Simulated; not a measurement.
A structure of CaF2-ML on CaF2-ML on CaF2-ML (facing atoms over hollows or bridges; CaF2-ML a predicted or substrate-bound sheet, here free) off equilibrium:

```yaml
crystal:
  lattice:
    - [3.59184, 0.00000, 0.00000]
    - [-1.79592, 3.11062, 0.00000]
    - [0.00000, 0.00000, 29.90000]
  atoms:
    - { symbol: F, position: [0.66667, 0.33333, 0.30100] }
    - { symbol: Ca, position: [0.00000, 0.00000, 0.33278] }
    - { symbol: F, position: [0.33333, 0.66667, 0.36455] }
    - { symbol: F, position: [0.66667, 0.33333, 0.46823] }
    - { symbol: Ca, position: [0.00000, 0.00000, 0.50000] }
    - { symbol: F, position: [0.33333, 0.66667, 0.53177] }
    - { symbol: F, position: [0.66667, 0.33333, 0.63545] }
    - { symbol: Ca, position: [0.00000, 0.00000, 0.66722] }
    - { symbol: F, position: [0.33333, 0.66667, 0.69900] }
```

Method: PBE+D3(BJ) (plane waves to 420 eV, PAW). No spin–orbit coupling. Its k-point mesh 9×9×1, Fermi–Dirac width 0.01 eV. A dipole correction is on.

Task: What forces act on the atoms (eV/Å, in the order given)?

Result: 
```csv
atom,Fx,Fy,Fz
F1,0.000,0.000,-0.076
Ca2,0.000,0.000,0.042
F3,0.000,0.000,0.102
F4,0.000,0.000,-0.099
Ca5,0.000,0.000,0.000
F6,0.000,0.000,0.099
F7,0.000,0.000,-0.102
Ca8,0.000,0.000,-0.042
F9,0.000,0.000,0.076
```
